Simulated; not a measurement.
How far a parabola holds: energy against volume of cubic perovskite TlCdF₃

System: cubic perovskite TlCdF₃. Method: PBE (plane waves, PAW). Run with plane-wave cutoff 520 eV, 8×8×8 k mesh, Fermi–Dirac smearing 0.01 eV, scalar-relativistic PAW data made under PBE. The cell has no free parameter but its volume, all volumes share cutoff and mesh, and the runs aren't spin-polarised. Energies are free energies at the run's smearing, counted from the lowest row; static lattice.

| V (Å³/atom) | E (meV/atom) |
|---|---|
| 17.363 | 5.60 |
| 17.725 | 1.36 |
| 18.087 | 0.00 |
| 18.448 | 1.21 |
| 18.810 | 4.70 |
| 19.172 | ? |

Question: Fit E against V with a parabola, and predict the withheld value at V = 19.172.

Answer: With u = V - 18.1, the rows have u = -0.7370, -0.3750, -0.0130, 0.3480, 0.7100. Least squares gives E = -0.006 - 0.2735·u + 9.8390·u². Residuals (row less fit): 0.060, -0.120, 0.001, 0.120, -0.060; standard error 0.134 (degrees of freedom: 2). The fitted curve has its minimum at V = 18.1, where E = -0.01. Its curvature is d²E/dV² = 2 × 9.8390 meV/Å⁶, so B = V0·d²E/dV² × 0.1602 = 57.1 GPa. At the withheld row, u = 1.0720, so E = -0.006 - 0.2735 × 1.0720 + 9.8390 × 1.0720² = 11.008 meV/atom. The calculation gives 10.20 meV/atom, 0.808 meV/atom below the prediction (7.9 % of the range of E in the table). The row lies outside the fitted rows, so this is an extrapolation. From the scatter of the fitted rows alone, a prediction at this place has a standard error of 0.317 meV/atom, so the miss is 2.5 times that.

The residuals are curvature that a parabola lacks, not noise. A solid that stiffens under compression and softens on expansion lies above the parabola at the compressed end and under it at the expanded end, as this row does. A third-order Birch-Murnaghan fit to the whole scan has B0 = 56.7 GPa. Only scans are tabulated whose curvature falls smoothly with volume, and where the parabola meets the shown rows within 5 % of their range and misses the end by 0.1 meV or more.

Note: the relaxation could not lower the start's symmetry, so the cell can be a saddle point above a distorted one; the volume lies 6 % above that of the published cell.

Spin–orbit coupling is not included; it can shift volumes and moduli of such heavy elements.

The program is an electronic-structure code.
